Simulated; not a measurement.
A junction of ZnS and ZnSe (zinc blende or diamond type) with the (001) plane, the lattice of ZnS, an extra in-plane strain of +2 %, plain interfaces has a valence offset of +0.56 eV and a conduction offset of -0.21 eV (ZnSe less ZnS; cell of 6/6 layers).

Plane-wave PAW runs of the program at 420 eV without spin–orbit coupling: superlattices relaxed at PBE give the line-up of the potential, and HSE06 the edges of the strained bulks, on coarser meshes and at the points of PBE's edges. Conduction edges are the lowest valleys, and lattices are PBE's, which mostly lie over measured ones. Materials are held in the type named, stable or not, and perovskites are cubic and untilted by symmetry.

The pair is picked from cases where an offset moves by 0.05 eV or more; larger jumps than 0.2 eV per 1 % of strain, or 0.6 eV, are left out as doubtful line-ups.

Task: How do they change on going to an extra in-plane strain of 0 %, all else kept?

Result: The valence offset moves by +0.19 eV to +0.75 eV, and the conduction offset stays within 0.05 eV, at -0.22 eV.
